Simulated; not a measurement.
```
Si
1.0
   26.79742     0.00000     0.00000
   13.39871    18.94864    -1.93394
    0.00000     0.00000     3.86787
Si
96
Cartesian
  3.29405  -0.03622   1.58049
  3.26704   2.33667   1.80648
  5.50394   3.14005   1.84100
  5.54780   5.51243   1.88031
 -0.09485  -0.03388  -0.12548
 26.70928   2.34179   0.02980
  2.15210   3.12999  -0.09639
 28.99397   5.50321  -0.04005
  4.43504   6.30077  -0.05832
 31.27413   8.67198  -0.11335
 27.88410   6.29782   1.90807
 27.92288   8.66718   1.87355
  9.94990  -0.04977   2.41218
  9.96131   2.32725   2.23720
 12.20287   3.12447   2.37042
 12.24350   5.50123   2.19923
  6.65670  -0.01670  -0.30415
  6.62506   2.35407  -0.09565
  8.84578   3.13995   0.24202
  8.89734   5.51151   0.12345
 11.13242   6.30845   0.22598
 11.17276   8.68342   0.07944
  7.78309   6.30969   2.02042
  7.82681   8.68327   1.89815
 10.06148   9.49048   1.97406
 10.10201  11.86757   1.80301
 12.34367  12.66486   1.93677
 12.35548  15.04199   1.76151
  6.71144   9.47681  -0.06726
 33.54374  11.84797  -0.23774
  8.97754  12.66607  -0.18170
 35.75603  15.03940  -0.43542
 11.18079  15.87405  -0.31452
 37.96189  18.13876  -1.22765
 34.61357  15.83219   1.42279
 34.57686  18.16056   0.86589
 16.70470  -0.00842   2.77290
 16.68267   2.35579   2.51304
 18.91163   3.16472   2.50323
 18.94272   5.53174   2.36357
 13.34615  -0.04773   0.74058
 13.32712   2.32570   0.48703
 15.55828   3.14369   0.54295
 15.59343   5.51484   0.37248
 17.82838   6.31917   0.41846
 17.87035   8.69044   0.36328
 14.47812   6.30872   2.27505
 14.52203   8.68229   2.15287
 16.75761   9.47893   2.29249
 16.80187  11.85135   2.33199
 19.03873  12.65472   2.36647
 19.01239  15.02771   2.59229
 13.40781   9.48049   0.18211
 13.45936  11.85242   0.06409
 15.68080  12.63716   0.40079
 15.64959  15.00781   0.60877
 17.87309  15.82755   0.72328
 17.83214  18.11224  -2.35230
 14.49719  15.83318   2.56589
 14.47344  18.07064  -0.26748
 23.40783   0.00794   2.62978
 23.38133   2.37570   2.40511
 25.59666   3.14996   2.01980
 25.64562   5.51865   2.05431
 20.05162   0.01292   0.83417
 20.02968   2.37616   0.58776
 22.26174   3.16727   0.47252
 22.29454   5.53458   0.35933
 24.52989   6.31104   0.15144
 24.57299   8.67941   0.15406
 21.17960   6.32404   2.29910
 21.21866   8.69335   2.26465
 23.45741   9.47176   2.11914
 23.50633  11.84041   2.15360
 25.72075  12.61552   1.76696
 25.69413  14.98323   1.54208
 20.10882   9.48818   0.34489
 20.15360  11.86131   0.40151
 22.39399  12.64894   0.27573
 22.40108  15.02439   0.43088
 24.53891  15.80179  -0.40227
 24.52268  18.06751  -1.31409
 21.23187  15.86898   2.50652
 21.20792  18.10685  -0.32753
 30.15980   9.45916   1.80947
 30.19031  11.82612   1.66979
 32.41923  12.63561   1.65995
 32.39700  14.99976   1.39981
 26.80796   9.45652  -0.05473
 26.84045  11.82371  -0.16816
 29.07240  12.61478  -0.28270
 29.04994  14.97791  -0.52927
 31.26958  15.79870  -0.58252
 31.23069  18.14130  -1.04668
 27.92374  15.77931   1.37290
 27.88670  18.10788   0.81641
```

Relaxed with PBE.

Task: Which line defects does this cell hold, and where do they run?

Result: Si (diamond structure), 1/2<110> screw dipole: two lines along the third cell vector, Burgers vector (0.00, 0.00, 3.87) Å and its opposite, glide plane {111}, near (x, y) = (23, 17) Å and (13, 17) Å.
